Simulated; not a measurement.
## By hand: energy of configuration A over configuration B

Subject: the energy of configuration A over configuration B. The value is E(A) − E(B).

A: a slab of Cu (fcc, Fm-3m) cut along (100), 19 atoms, square cell of 5.13 Å (26.4 Å²), symmetry Cm within 0.02 Å, 8.1 Å thick under 16 Å of vacuum, in-plane vectors held at the crystal's; planes from bottom to top: Cu4 × 4 | C | HO, its two faces unlike (dipole correction applied); added, foreign or displaced atoms, above the top plane: COH (hydrogen on the oxygen) bound through C to 4 Cu at 2.02–2.04 Å; spin state with PBE: run without spin.

B: a slab of Cu (fcc, Fm-3m) cut along (100), 19 atoms, square cell of 5.13 Å (26.4 Å²), symmetry Cm within 0.02 Å, 7.9 Å thick under 16 Å of vacuum, in-plane vectors held at the crystal's; planes from bottom to top: Cu4 × 4 | CO | H, its two faces unlike (dipole correction applied); added, foreign or displaced atoms, above the top plane: CHO (formyl, hydrogen on the carbon, so an isomer of A's COH) bound through C to 3 Cu at 1.95–2.43 Å; spin state with PBE: run without spin.

The program with PAW potentials; structures come from PBE relaxations, nuclei static, no net charge. The program runs with its default PAW set. Other levels take these structures. The lattices are those relaxed with PBE, so at other levels the solids can be strained, which adds to the spread. A dispersion term (D3(BJ), or D4 for r2SCAN) was computed beside these levels and is taken off wherever the name lacks it. The PAW files were made for PBE and serve at the other functionals too. Space groups of crystals are read within 0.01 Å. No Hubbard U is applied. Cell A has symmetry Cm within 0.02 Å and got no random move, so less symmetric positions, which may lie lower, weren't tried. Cell B has symmetry Cm within 0.02 Å and got no random move, so less symmetric positions, which may lie lower, weren't tried.

Total energies of the cells in eV, at zero smearing width. They compare only within one column; the weights balance every element.

```csv
cell,atoms,weight,PBE,RPBE
A: Cu(100) slab with COH,19,+1,-106830.57915,-106917.41425
B: Cu(100) slab with CHO,19,−1,-106830.70085,-106917.56188
```

PBE: (-106830.57915) − (-106830.70085) = 0.122 eV.

RPBE: (-106917.41425) − (-106917.56188) = 0.148 eV.

What follows from the PBE value: With equal degeneracies and no entropy terms, the ratio of A to B in equilibrium is exp(−ΔE/k_BT) with ΔE = 0.122 eV: 8.9×10^-3 at 300 K and 0.24 at 1000 K.
